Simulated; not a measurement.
Output of an unnamed-code run (abridged):

```
WARN dft: RAYON_NUM_THREADS=1 ignored (pool sized by the plan → 1); use --threads N
Pseudopotentials: kind: paw
Pseudopotential: Fe, paw, valence charge 16
Pseudopotential: Ni, paw, valence charge 18
Crystal: 4 atoms, lattice volume = 41.569 Å³
Basis set: ecut = 420 eV, 799 PW (Γ), exchange–correlation on 48×48×48 points (8 copies of the dense FFT grid, shifted against one another)
Bands: 48, of which v1, the nominal top of the filled ones, is band 35 counted from 1 (34 counted from 0)
Symmetry: 48 space group operations
Space group: Pm-3m (ITA 221), of the structure as read, at distance tolerance 3.5e-5 Å
Magnetic group: BNS 221.92 (UNI 1594), of the structure as read, at distance tolerance 3.5e-5 Å
k-points: 35 of 512
PAW frozen core: Fe, regenerated for the run's functional, and the local potential with it
PAW frozen core: Ni, regenerated for the run's functional, and the local potential with it
Initial density: superposition of atomic densities (chi_scale 0.1, normalization cell)
Starting moments: Σ|m| = 10 μB on 4 of 4 sites
Initial wavefunctions: pseudopotential atomic-orbital guess
Eigensolver: davidson
Functional: x = pbesol(κ = 0.804, μ = 0.12345679012345678), c = pbesol(β = 0.046)
SCF iter   1: F=—  HF=-21863.275536 eV  |F-HF|=—  |Δ(HF+E_count)|=         —  Δρ=1.94e-1 (↑1.94e-1 ↓7.61e-2)  dr2=5.00e0  dr2_m=6.40e0  M=5.470 μB ∫|m|=5.722 μB  β_m=0.30  ethr=3.10e-3  ⟨swp⟩=6.4  Hψ=11311  notcnv=0  defer=12
Mixer restart at iter 1: flushing history
all-band conjugate gradients solve this SCF's bands
preconditioner: auto → Kerker (q_TF=auto, 2.976 Å⁻¹)
spin=Collinear: Kerker preconditioning applied to the charge; magnetization (m = ρ↑ − ρ↓) channel mixes plain (no charge-response kernel on spin).
SCF iter   2: F=—  HF=-21861.605778 eV  |F-HF|=—  |Δ(HF+E_count)|=    1.67e0  Δρ=1.05e-1 (↑1.05e-1 ↓9.57e-2)  dr2=4.47e-1  dr2_m=3.74e0  M=5.311 μB ∫|m|=5.601 μB  β_m=0.52  ethr=3.10e-3  ⟨swp⟩=2.9  Hψ=5911  notcnv=0  defer=230
SCF iter   3: F=—  HF=-21863.655095 eV  |F-HF|=—  |Δ(HF+E_count)|=    2.05e0  Δρ=5.29e-2 (↑5.29e-2 ↓2.84e-2)  dr2=1.63e-1  dr2_m=5.98e-1  M=5.050 μB ∫|m|=5.408 μB  β_m=0.59  ethr=6.39e-4  ⟨swp⟩=3.0  Hψ=6953  notcnv=0  defer=237
SCF iter   4: F=—  HF=-21864.198501 eV  |F-HF|=—  |Δ(HF+E_count)|=   5.43e-1  Δρ=3.78e-2 (↑1.08e-2 ↓3.78e-2)  dr2=6.11e-1  dr2_m=9.00e-2  M=4.696 μB ∫|m|=5.098 μB  β_m=0.61  ethr=2.33e-4  ⟨swp⟩=2.8  Hψ=7036  notcnv=0  defer=251
SCF iter   5: F=—  HF=-21864.177901 eV  |F-HF|=—  |Δ(HF+E_count)|=   2.06e-2  Δρ=1.22e-2 (↑7.92e-3 ↓1.22e-2)  dr2=1.16e-1  dr2_m=2.59e-3  M=4.657 μB ∫|m|=5.064 μB  β_m=0.69  ethr=2.33e-4  ⟨swp⟩=2.5  Hψ=5666  notcnv=0  defer=250
SCF iter   6: F=—  HF=-21864.148179 eV  |F-HF|=—  |Δ(HF+E_count)|=   2.97e-2  Δρ=8.52e-3 (↑2.91e-3 ↓8.52e-3)  dr2=2.35e-2  dr2_m=4.66e-3  M=4.652 μB ∫|m|=5.051 μB  β_m=0.84  ethr=1.66e-4  ⟨swp⟩=2.2  Hψ=5560  notcnv=0  defer=255
SCF iter   7: F=—  HF=-21864.155009 eV  |F-HF|=—  |Δ(HF+E_count)|=   6.83e-3  Δρ=3.58e-3 (↑1.10e-3 ↓3.58e-3)  dr2=5.80e-3  dr2_m=1.04e-3  M=4.670 μB ∫|m|=5.069 μB  β_m=0.80  ethr=3.35e-5  ⟨swp⟩=2.1  Hψ=5181  notcnv=0  defer=254
SCF iter   8: F=—  HF=-21864.154639 eV  |F-HF|=—  |Δ(HF+E_count)|=   3.70e-4  Δρ=1.12e-3 (↑3.85e-4 ↓1.12e-3)  dr2=2.52e-4  dr2_m=1.76e-4  M=4.671 μB ∫|m|=5.069 μB  β_m=0.90  ethr=8.29e-6  ⟨swp⟩=2.0  Hψ=4442  notcnv=0  defer=254
SCF iter   9: F=—  HF=-21864.154713 eV  |F-HF|=—  |Δ(HF+E_count)|=   7.42e-5  Δρ=3.19e-4 (↑1.84e-4 ↓3.19e-4)  dr2=5.70e-5  dr2_m=7.75e-6  M=4.668 μB ∫|m|=5.066 μB  β_m=0.95  ethr=3.60e-7  ⟨swp⟩=2.3  Hψ=4853  notcnv=0  defer=254
SCF iter  10: F=—  HF=-21864.154725 eV  |F-HF|=—  |Δ(HF+E_count)|=   1.19e-5  Δρ=1.10e-4 (↑6.00e-5 ↓1.10e-4)  dr2=8.47e-6  dr2_m=1.01e-6  M=4.668 μB ∫|m|=5.066 μB  β_m=0.93  ethr=8.14e-8  ⟨swp⟩=1.5  Hψ=3928  notcnv=0  defer=254
SCF iter  11: F=—  HF=-21864.154724 eV  |F-HF|=—  |Δ(HF+E_count)|=   9.46e-7  Δρ=1.46e-5 (↑1.12e-5 ↓1.46e-5)  dr2=7.43e-8  dr2_m=3.24e-8  M=4.668 μB ∫|m|=5.066 μB  β_m=0.97  ethr=1.21e-8  ⟨swp⟩=1.4  Hψ=3641  notcnv=0  defer=254
SCF iter  12: F=—  HF=-21864.154724 eV  |F-HF|=—  |Δ(HF+E_count)|=   4.94e-8  Δρ=1.48e-5 (↑6.73e-6 ↓1.48e-5)  dr2=1.17e-7  dr2_m=7.40e-9  M=4.668 μB ∫|m|=5.066 μB  β_m=0.91  ethr=1.06e-10  ⟨swp⟩=2.2  Hψ=5775  notcnv=0  defer=254
SCF iter  13: F=-21864.154724 eV  HF=-21864.154724 eV  |F-HF|=4.69e-8  |Δ(HF+E_count)|=   1.37e-8  Δρ=8.26e-6 (↑3.73e-6 ↓8.26e-6)  dr2=4.55e-8  dr2_m=2.46e-9  M=4.668 μB ∫|m|=5.066 μB  ethr=1.06e-10  ⟨swp⟩=7.5  Hψ=14184  notcnv=0
SCF 1 converged in 13 iterations: F = -21864.154724 eV  dr2 = 4.55e-8
SCF converged after 13 iterations
Magnetization: 4.6681 μB (37.3340 up, 32.6660 down)
Absolute magnetization: 5.0722 μB (∫|ρ↑−ρ↓|, with the PAW one-centre terms)
Spin contamination: 0.0881 ħ² per cell (⟨S²⟩ above its minimum at these occupations)
Per-site moments (μB) at R_I (Å): [(2.7881323140116163, 1.0104087975243314), (0.6639427186342141, 1.0104087975243314), (0.6639427186342138, 1.0104087975243314), (0.6639427186342135, 1.0104087975243314)]
Free energy (F): -21864.154724 eV
Harris-Foulkes:  -21864.154724 eV  (|F-HF|=4.69e-8)
Internal energy: -21864.048368 eV  (E = F + TS)
E sigma→0 (E₀):  -21864.101546 eV
Entropy (-TS):   -0.106356 eV (-26.589 meV/atom)
Fermi energy:    19.468174 eV
--- Per-component energies (eV) ---
  E_band       = -1000.847879
  E_kinetic    = 1353.982697
  E_local      = -10017.440745  (includes V_loc(G=0)·N_el)
  E_nonlocal   = -55.261064
  E_hartree    = 5204.397671
  E_xc         = -448.851505
  E_vxc        = -581.127017  (∫ρ·V_xc dr)
  E_paw        = -6214.225674  (= ΣΔE_a)
  E_vpaw       = -2109.782828  (= ΣTr[D̂ρ^β])
  E_aug_tail   = 0.001673  (compensation charges beyond the density's cutoff)
  E_ewald      = -11687.422491
  E_core_change = 0.771070  (= ΣΔE_core)
  E_smearing   = -0.106356  (= −TS)
  E_closure    = 0.000000  (closes the sum)
  Σ components = -21864.154724   (vs F -21864.154724, Δ=0.00e0)
--- Forces (eV/Å), atoms counted from 1 ---
  atom   1  Fe     0.00000000     0.00000000     0.00000000
   [... zero for the other atoms too ...]
  max |Σ_I F_I| component: 1.22e-28 eV/Å
--- Stress (GPa, compression-positive) ---
        5.143490       0.000000       0.000000
        0.000000       5.143490       0.000000
       -0.000000       0.000000       5.143490
  P = ⅓ Tr σ = 5.1435 GPa (51.435 kbar)
  The stress holds the Pulay correction. Without it, at fixed plane waves, as pw.x and ABINIT print it: P = 5.0159 GPa
--- Band table (eV; the first three rows and the last of 70) ---
  k-point 0 ↑: bands = ["-84.1053", "-84.0624", "-84.0624", "-69.2838", "-44.7012", "-44.7012", "-44.7012", "-44.6137", "-44.6137", "-44.6137", "-44.5122", "-44.5122", "-44.5122", "-35.4543", "-35.4543", "-35.4543", "9.7857", "13.7574", "13.7574", [...]
  k-point 1 ↑: bands = ["-84.1039", "-84.0638", "-84.0624", "-69.2838", "-44.6974", "-44.6974", "-44.6952", "-44.6147", "-44.6147", "-44.6139", "-44.5187", "-44.5149", "-44.5149", "-35.4556", "-35.4545", "-35.4545", "9.9987", "13.8244", "13.8647", [...]
  k-point 2 ↑: bands = ["-84.0998", "-84.0678", "-84.0624", "-69.2837", "-44.6871", "-44.6871", "-44.6786", "-44.6181", "-44.6181", "-44.6147", "-44.5366", "-44.5217", "-44.5217", "-35.4586", "-35.4550", "-35.4550", "10.6206", "13.9075", "14.1488", [...]
  k-point 34 ↓: bands = ["-83.2185", "-83.2185", "-83.2185", "-66.0669", "-43.9110", "-43.8687", "-43.8687", "-43.8687", "-43.7106", "-43.7106", "-43.7106", "-43.6778", "-43.6778", "-32.3188", "-32.3188", "-32.3188", "14.5722", "14.5722", "14.5722", [...]
```

The structure:

```
CELL_PARAMETERS angstrom
      3.46408     0.00000     0.00000
      0.00000     3.46408     0.00000
      0.00000     0.00000     3.46408
ATOMIC_POSITIONS crystal
  Fe 0.00000 0.00000 0.00000
  Ni 0.00000 0.50000 0.50000
  Ni 0.50000 0.00000 0.50000
  Ni 0.50000 0.50000 0.00000
```
Moments meant for the start (each program seeds them in its own way; μB, in the order of the atoms Fe Ni Ni Ni): 4.0 2.0 2.0 2.0.

Task: What input produced this log?

Result: Other spellings and defaults could give the same log, and not every line can be read from it. The input that was run (DFT, PBEsol, plane waves, PAW files made with PBE):

Unnamed-code input:
```yaml
# FeNi3
crystal:
  lattice:
    - [3.46408200, 0.00000000, 0.00000000]
    - [0.00000000, 3.46408200, 0.00000000]
    - [0.00000000, 0.00000000, 3.46408200]
  atoms:
    - { symbol: Fe, position_ang: [0.00000000, 0.00000000, 0.00000000], spin: 4.0 }
    - { symbol: Ni, position_ang: [0.00000000, 1.73204100, 1.73204100], spin: 2.0 }
    - { symbol: Ni, position_ang: [1.73204100, 0.00000000, 1.73204100], spin: 2.0 }
    - { symbol: Ni, position_ang: [1.73204100, 1.73204100, 0.00000000], spin: 2.0 }
basis:
  ecutwfc: 420.0 eV
kpoints:
  mp_grid: { grid: [8, 8, 8] }
hamiltonian:
  xc: pbesol
  pseudopotentials: { paw: { folder: ./paw }, kind: paw }
magnetization:
  spin_polarized: true
scf:
  occupations: { method: fermi_dirac, width: 0.1 eV }
output:
  forces: true
  eigenvalues: true
  stress: true
```

The starting cell comes from a database of computed structures (which also holds hypothetical and non-ambient phases and stackings), without a prior relaxation at this level. Its lattice was rescaled by a random factor within 2.5 % of one. The magnetic order is the one reached from the typed start; others were not searched systematically. With a pressure of about 5 GPa the cell is away from its equilibrium volume at this level. The unnamed code's pressure includes its estimate of the finite-basis (Pulay) stress.

The unnamed code is a quantum-chemistry and plane-wave program.
